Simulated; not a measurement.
A geometry from early in the relaxation of Ta on a Co site (middle of the slab) in a 3x3 cell of the 1x1 (0001) surface of hcp Co, ferromagnetic.

```yaml
crystal:
  lattice:
    - [7.47875, 0.00000, 0.00000]
    - [-3.73938, 6.47679, 0.00000]
    - [0.00000, 0.00000, 25.50000]
  atoms:
    - { symbol: Co, position: [0.22222, 0.11111, 0.38286] }
    - { symbol: Co, position: [0.22222, 0.44444, 0.38286] }
    - { symbol: Co, position: [0.22222, 0.77778, 0.38286] }
    - { symbol: Co, position: [0.55556, 0.11111, 0.38286] }
    - { symbol: Co, position: [0.55556, 0.44444, 0.38286] }
    - { symbol: Co, position: [0.55556, 0.77778, 0.38286] }
    - { symbol: Co, position: [0.88889, 0.11111, 0.38286] }
    - { symbol: Co, position: [0.88889, 0.44444, 0.38286] }
    - { symbol: Co, position: [0.88889, 0.77778, 0.38286] }
    - { symbol: Ta, position: [0.11111, 0.22222, 0.46071] }
    - { symbol: Co, position: [0.11114, 0.55887, 0.45998] }
    - { symbol: Co, position: [0.11114, 0.88560, 0.45998] }
    - { symbol: Co, position: [0.44773, 0.22219, 0.45998] }
    - { symbol: Co, position: [0.44773, 0.55887, 0.45998] }
    - { symbol: Co, position: [0.44444, 0.88889, 0.45988] }
    - { symbol: Co, position: [0.77446, 0.22219, 0.45998] }
    - { symbol: Co, position: [0.77778, 0.55556, 0.45982] }
    - { symbol: Co, position: [0.77446, 0.88560, 0.45998] }
    - { symbol: Co, position: [0.22350, 0.10983, 0.54240] }
    - { symbol: Co, position: [0.22350, 0.44700, 0.54240] }
    - { symbol: Co, position: [0.22239, 0.77786, 0.54160] }
    - { symbol: Co, position: [0.55547, 0.11094, 0.54160] }
    - { symbol: Co, position: [0.55515, 0.44424, 0.54136] }
    - { symbol: Co, position: [0.55547, 0.77786, 0.54160] }
    - { symbol: Co, position: [0.88633, 0.10983, 0.54240] }
    - { symbol: Co, position: [0.88909, 0.44424, 0.54136] }
    - { symbol: Co, position: [0.88909, 0.77818, 0.54136] }
    - { symbol: Co, position: [0.11111, 0.22222, 0.61851] }
    - { symbol: Co, position: [0.11084, 0.55582, 0.61848] }
    - { symbol: Co, position: [0.11084, 0.88836, 0.61848] }
    - { symbol: Co, position: [0.44498, 0.22249, 0.61848] }
    - { symbol: Co, position: [0.44498, 0.55582, 0.61848] }
    - { symbol: Co, position: [0.44444, 0.88889, 0.61831] }
    - { symbol: Co, position: [0.77752, 0.22249, 0.61848] }
    - { symbol: Co, position: [0.77778, 0.55556, 0.61801] }
    - { symbol: Co, position: [0.77752, 0.88836, 0.61848] }
```

Set-up: 36 atoms, 6.0 Å thick at the start (thin: gaps and levels are the slab's own); mesh 5x5x1; 0.1 eV smearing; dipole correction on; one frame; start symmetry kept, larger cells not searched; spin-polarised, no spin-orbit, no U.

Which of the free atoms feel forces over three tenths of the largest with PBE, and what are they? Held atoms (counted from 1): 1, 2, 3, 4, 5, 6, 7, 8, 9.



```csv
atom,Fx (eV/Å),Fy,Fz
Co11,-0.27,0.43,0.00
Co12,0.24,-0.44,0.00
Co13,0.50,0.02,0.00
Co14,0.27,0.43,0.00
Co16,-0.50,0.02,0.00
Co18,-0.24,-0.44,0.00
Co19,0.26,-0.15,0.38
Co20,0.00,0.30,0.38
Co25,-0.26,-0.15,0.38
Ta10,0.00,0.00,0.21
```
